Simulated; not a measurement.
Start from C (space group Cmcm, No. 63; a = 2.502 Å, b = 7.022 Å, c = 8.323 Å). Axes: x, y, z lie along a, b, c of the conventional cell.

Computed with PBEsol (PAW; 420 eV plane waves; no spin-orbit coupling).

One change was made to it. Results:

The pressure goes from zero to 53.75 GPa; the largest internal atomic displacement is 0.012 Å; the hole mass (principal values) goes from 0.19, 0.45, 2.8 mₑ to 0.30, 0.52, 2.3 mₑ; the gap character stays indirect, Y → Γ; the band gap falls by 0.25 eV (2.80 eV → 2.55 eV).

Name the change that was made.
A) biaxial strain +1.64 %, plane normal [001]
B) isotropic strain −3.63 %
C) biaxial strain −0.15 %, plane normal [001]
D) biaxial strain −3.63 %, plane normal [001]

B, isotropic strain −3.63 %. For comparison, the band gap in the other runs: biaxial strain −3.63 %, plane normal [001] gives 2.23 eV; biaxial strain +1.64 %, plane normal [001] gives 3.02 eV; biaxial strain −0.15 %, plane normal [001] gives 2.78 eV.

Masses are band curvatures over ±0.01 Å⁻¹ around the edge. One number stands for values within 4 % of each other. Relaxations keep the symmetry of their start, so a distortion to a lower symmetry or another phase is not found. C in this structure type is a model phase that may not exist.
